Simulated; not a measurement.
Consider InP in the zinc blende structure (space group F-43m, No. 216; a = 5.8788 Å). Axes: x, y, z lie along the cube axes.

Method: PBEsol, scalar-relativistic without spin-orbit coupling, earlier PAW set.

Modification: the cell is stretched by 3.12 % along z with no lateral relaxation, atoms relaxed at fixed cell.

Predict the stress tensor and what it implies for the stiffness.

Stress of the strained cell less that of the base (GPa, compression positive):
```
  -1.47    0.00    0.00
   0.00   -1.47    0.00
   0.00    0.00   -2.85
```

Then −Δσ_ii/ε with ε = 0.0312 gives secant stiffness values (nonlinear terms included at this strain): C33 ≈ 91 GPa, C13 ≈ 47 GPa and C23 ≈ 47 GPa.

As a check, the harmonic strain energy −½ V₀ Δσ:ε is 7.1 meV/atom; the computed energy rise is 7.1 meV/atom.

No phonon test of stability was made.
